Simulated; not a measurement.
# How the band gap (highest filled to lowest empty level over all k points sampled, direct or not) of LaLuO3 (model structure, started from the cubic perovskite type, Pm-3m, No. 221, 5 atoms in the cell) moves with the method

No measured value is used here.

```json
[
 {"level (code)": "LDA", "value (eV)": "1.37", "cell (Å³/atom)": "14.32"},
 {"level (code)": "PBEsol+SOC", "value (eV)": "1.17", "cell (Å³/atom)": "14.74"},
 {"level (code)": "dielectric-dependent PBEsol hybrid", "value (eV)": "3.03", "cell (Å³/atom)": "14.74"},
 {"level (code)": "HSE06+SOC", "value (eV)": "2.99", "cell (Å³/atom)": "14.74"},
 {"level (code)": "PBE0", "value (eV)": "3.86", "cell (Å³/atom)": "14.74"}
]
```

Computed values are for a static lattice. Levels without +SOC have no spin–orbit coupling; where heavier elements are present it shifts gaps, mostly down, and can invert bands.  The dielectric-dependent PBEsol hybrid took an exact-exchange fraction of 0.169 (1/ε∞ as computed). Values are at the PBEsol cell; LDA at the level's own equilibrium cell. Cutoffs and k meshes differ between the levels. The program's density-functional and Hartree–Fock values are scalar-relativistic unless marked +SOC, with PAW data made under PBE.

A model structure was made by putting elements into a prototype or built by hand; it is no filed structure, need not be a known phase, and can be a saddle point held by its symmetry.

The program is a quantum-chemistry and plane-wave code.
